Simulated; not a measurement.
The slab is Si(100) 2x1 dimer surface, one row of 4 dimers, 5 layers, bottom layer H-capped and fixed, every top atom capped by H; cell 7.7 x 15.3 Å; two neighbouring H replaced by NH2; about 5 Å thick over the host's atoms, 24 atoms held; the lower dihydride is canted and the layers over it are shifted sideways by a few tenths of an Å, alike in all states. Level of theory: PBE-D3(BJ) (plane waves to 420 eV, PAW). Sampling: 2x1x1 k points. The slab states were run without spin polarisation. No spin-orbit coupling. A thicker slab, a larger cell or a denser mesh can move such energies by a tenth of an eV or more. No zero-point or entropy terms are included. Each state was relaxed from one prepared geometry.

One HfCl4 a cell is brought to Si(100)-2x1:H with two NH2. Relaxed result near the molecule:

```
atom    x (Å)   y (Å)   z (Å)
------  -----  ------  ------
H(30)   8.829   4.401   9.016
H(31)   4.527   4.339   9.026
N(62)   4.419   8.683   9.296
H(63)   3.461   8.611   9.712
H(64)   4.636   9.687   9.341
H(66)   8.936   7.627   9.890
H(67)   8.604   9.251   9.716
Hf(a0)  5.915   7.863  10.910
Cl(a1)  4.043   7.232  12.141
Cl(a2)  6.554  10.168  10.923
Cl(a3)  6.545   6.299   9.256
Cl(a4)  7.648   7.224  12.381
```

What is the adsorption energy against the free HfCl4 and the slab before, and how much of it is dispersion?

-1.08 eV (negative: bound); the D3 term gives -0.79 eV of it. Bonds to the surface: N(62)-Hf(a0) 2.35 Å.
